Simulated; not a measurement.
CoSi (B20 type), cell Co32Si32, begun in the crystal structure, held near 10 GPa [in the run: it stayed crystalline; mean temperature 292 K (target 300 K)]; MD at a mean temperature of 292 K and a mean pressure of 9.7 GPa, 2.9 ps sampled (in preparation the cell's shape was held), k-points: one point, (1/4, 1/4, 1/4), no spin polarisation or spin-orbit coupling.

Prepared at the same level. The single k-point off the zone centre breaks the cell's symmetry and adds a spurious shear stress. Local magnetic moments are left out. On the run's last frame a denser k-mesh moved the forces by 0.018 eV/Å rms, the static pressure by -0.02 GPa and the free energy by -1 meV/atom, which is about how far such values are converged. Warnings of the run: stress scf threshold loose, symmetry auto disabled.

**Question.** What is the computed Co-Co-Si angle; first peak of g(Co-Si); Co-Si-Co angle (PBE)?

**Answer.** 
- Co-Co-Si angle = mean 92°, spread 37°, most frequent near 56°
- first peak of g(Co-Si) = 2.34 Å, height 11.0
- Co-Si-Co angle = mean 101°, spread 28°, most frequent near 70°
